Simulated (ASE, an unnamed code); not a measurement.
A thermal frame of SrCl2 (fluorite type), cell Sr32Cl64, begun in the crystal structure [in the CHGNet run: it stayed crystalline; mean temperature 300 K (target 300 K); density 2.93 g/cm³, volume +6 % from the start crystal's], from MD with the machine-learned potential CHGNet 0.3.0 in ASE at 300 K. These are PBE (plane waves, PAW; the unnamed code) values and carry that method's errors.

```json
{
 "plane_wave_cutoff": "420 eV",
 "k-points": "Γ only",
 "Fermi-Dirac width": "0.026 eV",
 "spin": "not polarised; no spin-orbit coupling"
}
```

A check of the k-sampling: on the last frame of the same run a denser mesh moved the PBE forces by 0.003 eV/Å rms, the static pressure by -0.05 GPa and the free energy by -3 meV/atom. CHGNet's forces on these frames are only 0.83 times the DFT ones, so the atoms are displaced more than DFT's own dynamics would at this temperature.

```xyz
96
Lattice="14.2124 0.0000 0.0000 0.0000 14.2124 0.0000 0.0000 0.0000 14.2124" Properties=species:S:1:pos:R:3 pbc="T T T"
Sr     0.0391    -0.3502    -0.2445
Cl     1.9906     5.5917     5.1090
Cl     1.4794     1.4260     4.9290
Sr    -0.3158     3.3110     3.4269
Cl     1.6433     1.5661     1.4760
Cl     1.7516     4.9933     1.5729
Sr     3.5515     0.0600     3.3175
Cl     5.1713     5.0836     1.6093
Cl     5.3323     1.5659     1.6508
Sr     3.6184     3.0969    -0.3164
Cl     5.3351     1.3722     5.3093
Cl     5.4327     4.8214     5.0761
Sr    -0.0440     0.0166     6.7387
Cl     1.8390     5.2310    12.0719
Cl     1.8993     1.5293    12.1535
Sr     0.0461     3.3135    10.5573
Cl     2.1167     1.5791     8.7509
Cl     1.6775     4.7982     8.3640
Sr     3.8883    -0.4686    10.2895
Cl     5.3250     5.3090     8.4125
Cl     5.6693     1.6994     8.7312
Sr     3.6676     3.3158     6.7937
Cl     5.5216     1.8347    12.2869
Cl     5.2942     5.1536    12.0746
Sr     0.1248     6.8824    -0.2361
Cl     1.6279    12.1710     5.3120
Cl     1.7449     9.0441     4.9317
Sr     0.0962    10.4969     3.2574
Cl     1.7639     8.6143     1.5215
Cl     2.0191    12.2035     1.6021
Sr     3.4465     6.8776     3.0795
Cl     5.6657    11.8963     1.1413
Cl     5.3743     8.5639     1.6358
Sr     3.5234    10.3788    -0.2337
Cl     5.2334     8.4741     5.0987
Cl     5.3438    12.0851     4.7183
Sr     0.1139     7.1020     6.8493
Cl     1.9919    12.2183    12.1623
Cl     1.8541     8.6475    12.2999
Sr     0.2301    10.4414    10.6153
Cl     2.0213     8.5545     8.4252
Cl     1.9011    12.0678     8.7064
Sr     3.7596     6.8179    10.1347
Cl     5.5474    12.3776     8.1752
Cl     5.4507     8.7981     8.8400
Sr     3.4573    10.4915     6.6410
Cl     5.2660     8.8453    12.3194
Cl     5.7434    12.4625    11.9177
Sr     7.3499    -0.2611    -0.1390
Cl     9.1898     5.4479     5.1000
Cl     8.7647     1.9816     5.0744
Sr     7.0332     3.4610     3.1194
Cl     8.7655     1.7011     1.6040
Cl     8.9520     5.3895     1.4455
Sr    10.5579     0.0201     3.4740
Cl    12.6102     5.1677     1.6072
Cl    12.2565     1.5448     1.4090
Sr    10.5997     3.4385    -0.3949
Cl    12.1852     1.6426     5.2981
Cl    12.5269     5.1614     5.0847
Sr     7.2831     0.0412     6.9472
Cl     9.0122     5.1800    12.2064
Cl     8.9966     1.4567    12.0041
Sr     7.1919     3.4410    10.3732
Cl     9.0251     1.6517     8.7077
Cl     8.8816     5.1890     8.3359
Sr    10.7208    -0.3082    10.3971
Cl    12.5517     5.1854     8.6844
Cl    12.5504     1.7907     8.8007
Sr    10.7287     3.6440     6.9946
Cl    12.6303     1.6670    12.2948
Cl    12.5214     5.0943    12.1515
Sr     6.8934     7.0201    -0.1906
Cl     8.9240    12.3114     5.0335
Cl     8.9287     8.8835     5.3194
Sr     7.2958    10.4145     3.3498
Cl     8.9658     8.6393     1.8835
Cl     9.1249    12.3394     1.4458
Sr    10.9329     7.0467     3.3202
Cl    12.5671    12.1883     1.5337
Cl    12.5251     8.8092     1.4830
Sr    10.6621    10.2685    -0.1680
Cl    12.7006     8.5772     5.1369
Cl    12.3396    12.4153     4.9459
Sr     7.2631     7.1509     6.7003
Cl     9.1330    12.1393    12.3728
Cl     8.7709     8.4990    12.3281
Sr     7.2738    10.5388    10.3497
Cl     8.9940     8.5603     8.7049
Cl     9.0080    12.2505     8.7161
Sr    10.9364     6.9876    10.4513
Cl    12.6566    12.4327     8.6468
Cl    12.4705     8.9940     8.8306
Sr    10.6833    10.5830     6.9889
Cl    12.5927     8.6218    12.2777
Cl    12.6609    12.1424    12.2674
```

**Question.** Give the forces on all atoms (eV/Å), the static pressure (no kinetic part), the Kohn-Sham gap at the supercell's Γ point.

**Answer.** 
```tsv
atom	Fx Fy Fz
Sr1	0.079 0.375 0.087
Cl2	-0.267 -0.503 0.124
Cl3	0.518 0.685 -0.159
Sr4	0.405 -0.070 -0.564
Cl5	0.167 -0.115 0.104
Cl6	-0.012 0.022 -0.139
Sr7	-0.120 -0.690 0.114
Cl8	0.268 -0.065 -0.539
Cl9	-0.081 -0.206 -0.149
Sr10	-0.471 0.596 0.106
Cl11	-0.423 0.002 -0.378
Cl12	0.178 0.261 -0.165
Sr13	-0.191 -0.598 0.860
Cl14	0.006 -0.122 0.048
Cl15	0.066 -0.173 0.105
Sr16	0.509 0.083 -0.260
Cl17	-0.082 -0.464 -0.367
Cl18	0.063 0.473 0.263
Sr19	-0.589 0.679 -0.362
Cl20	0.231 -0.304 -0.008
Cl21	-0.425 -0.116 -0.037
Sr22	-0.147 0.176 0.362
Cl23	0.222 -0.540 -0.041
Cl24	0.253 0.242 0.113
Sr25	0.032 -0.348 -0.034
Cl26	-0.103 0.772 -0.343
Cl27	0.311 -0.833 0.084
Sr28	-0.329 0.466 -0.107
Cl29	-0.010 0.171 -0.138
Cl30	-0.047 0.103 0.058
Sr31	0.189 0.037 0.465
Cl32	-0.004 0.280 0.060
Cl33	-0.091 0.196 0.036
Sr34	0.176 0.106 0.236
Cl35	0.114 0.126 0.028
Cl36	-0.305 0.123 -0.043
Sr37	0.287 -0.652 0.180
Cl38	0.173 0.024 0.233
Cl39	-0.079 0.057 -0.321
Sr40	-0.077 0.121 -0.332
Cl41	-0.171 -0.021 0.325
Cl42	0.214 0.050 0.131
Sr43	-0.476 0.072 0.499
Cl44	-0.250 -0.297 0.406
Cl45	0.167 0.188 -0.284
Sr46	0.623 0.071 0.292
Cl47	0.231 -0.110 -0.232
Cl48	0.018 -0.130 0.056
Sr49	-0.174 0.082 -0.361
Cl50	-0.244 0.064 -0.349
Cl51	0.079 -0.300 0.095
Sr52	0.371 0.230 0.394
Cl53	0.180 -0.042 -0.316
Cl54	-0.131 -0.426 0.037
Sr55	-0.037 -0.148 -0.437
Cl56	-0.415 0.115 -0.205
Cl57	0.041 0.080 0.512
Sr58	0.234 -0.198 0.251
Cl59	0.179 0.131 -0.201
Cl60	0.186 0.019 0.238
Sr61	0.253 -0.005 -0.268
Cl62	-0.234 -0.138 -0.416
Cl63	-0.018 0.161 0.480
Sr64	0.196 0.246 0.135
Cl65	0.281 -0.102 -0.243
Cl66	-0.316 0.104 0.855
Sr67	0.452 0.372 0.222
Cl68	-0.126 0.530 0.009
Cl69	-0.082 -0.323 -0.289
Sr70	0.037 -0.375 -0.241
Cl71	-0.289 -0.362 0.028
Cl72	-0.096 0.189 0.249
Sr73	0.262 -0.408 -0.158
Cl74	-0.125 0.240 0.298
Cl75	0.356 0.364 -0.318
Sr76	-0.474 0.299 -0.081
Cl77	0.083 0.281 -0.496
Cl78	0.028 -0.118 0.506
Sr79	-0.193 -0.384 0.030
Cl80	0.070 0.105 -0.081
Cl81	0.052 -0.364 0.208
Sr82	0.040 0.306 0.004
Cl83	-0.671 0.576 -0.194
Cl84	0.152 -0.250 0.325
Sr85	-0.407 -0.732 0.413
Cl86	-0.014 -0.055 -0.500
Cl87	0.325 0.438 -0.079
Sr88	-0.100 -0.363 0.261
Cl89	0.111 0.403 0.164
Cl90	-0.005 0.013 -0.104
Sr91	-0.359 -0.202 -0.007
Cl92	-0.264 -0.054 -0.085
Cl93	0.169 -0.231 -0.202
Sr94	0.327 0.034 -0.165
Cl95	-0.231 0.037 -0.046
Cl96	-0.210 -0.043 -0.242
```
static pressure (no kinetic part): 0.08 GPa
Kohn-Sham gap at the supercell's Γ point: 4.78 eV
